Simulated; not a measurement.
A structure of Ni, three planes-slab on fcc Pt, six planes-slab (a run towards one local minimum of the spacing) (layers strained to one cell; started ferromagnetic) off equilibrium:

```yaml
crystal:
  lattice:
    - [2.72452, 0.00000, 0.00000]
    - [-1.36226, 2.35950, 0.00000]
    - [0.00000, 0.00000, 35.59900]
  atoms:
    - { symbol: Pt, position: [0.33333, 0.66667, 0.25282] }
    - { symbol: Pt, position: [0.66667, 0.33333, 0.31658] }
    - { symbol: Pt, position: [0.00000, 0.00000, 0.38034] }
    - { symbol: Pt, position: [0.33333, 0.66667, 0.44410] }
    - { symbol: Pt, position: [0.66667, 0.33333, 0.50787] }
    - { symbol: Pt, position: [0.00000, 0.00000, 0.57163] }
    - { symbol: Ni, position: [0.66667, 0.33333, 0.63483], spin: 0.7 }
    - { symbol: Ni, position: [0.00000, 0.00000, 0.69101], spin: 0.7 }
    - { symbol: Ni, position: [0.33333, 0.66667, 0.74720], spin: 0.7 }
```

These are PBE+D3(BJ) (plane waves to 420 eV, PAW) values and carry that method's errors. Scalar-relativistic, without spin–orbit coupling; the geometry relaxed from this start lies near a switch of the D3 term's coordination numbers. Its k-point mesh 18×18×1, Fermi–Dirac width 0.05 eV. A dipole correction is on.

Task: What forces act on the atoms (eV/Å, in the order given)?

Result: 
```csv
atom,Fx,Fy,Fz
Pt1,0.000,0.000,-0.647
Pt2,0.000,0.000,0.288
Pt3,0.000,0.000,0.025
Pt4,0.000,0.000,-0.053
Pt5,0.000,0.000,-0.245
Pt6,0.000,0.000,1.331
Ni7,0.000,0.000,-0.042
Ni8,0.000,0.000,0.058
Ni9,0.000,0.000,-0.714
```
